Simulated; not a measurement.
Migration barriers: interstitial K in monoclinic HfO2, charge state +1

System: interstitial K in monoclinic HfO2 (charge state +1). These are PBE, PAW (plane waves to 420 eV) values and carry that method's errors.

96-site cell at the relaxed PBE lattice, the Γ point alone, smearing 0.01 eV, spin-restricted, no finite-size correction. No zero-point or tunnelling terms. Spin-orbit coupling is left out. The charge state is imposed; whether it is stable for some Fermi level was not computed. Sites that were not tried may lie lower.

Barriers: single points on a 2×2×2 k-point mesh shifted by half a step at the bands' geometries.

```tsv
Route	Start site over the lowest site run (eV)	Hop (Å)	Forward barrier (eV)	Backward barrier (eV)	Neighbours at the start	Neighbours at the saddle	Saddle order	Forward, on the band's own sampling (eV)
one K atom jumps by itself	0.00	1.35	0.23	0.23	Hf at 2.54, Hf at 2.77, Hf at 2.87; 2 O at 2.24, O at 2.31, O at 2.38, O at 2.40, O at 2.66, O at 2.70 Å	2 Hf at 2.59; 2 O at 2.27, 2 O at 2.29, 2 O at 2.65 Å	first order	0.23
several atoms move together, K the farthest	0.00	3.50	2.98	2.98	Hf at 2.54, Hf at 2.77, Hf at 2.87; 2 O at 2.24, O at 2.31, O at 2.38, O at 2.40, O at 2.66, O at 2.70 Å	Hf at 2.43, Hf at 2.55; O at 2.17, O at 2.19, O at 2.31, O at 2.37, O at 2.69 Å	first order	2.96
```

Paths come from nudged elastic bands with a climbing image. Of the routes that converged and passed our checks, the lowest saddle point lies 0.23 eV above the lowest of the sites run (one K atom jumps by itself); other sites, such as split forms, and other routes may lie lower. This short hop only takes K back and forth between two equivalent sites 1.35 Å apart, so by itself it gives no long-range diffusion. For that K needs a further hop, and the only other one run has a barrier of 2.98 eV. 

The whole set of runs took roughly 5 core-hours.
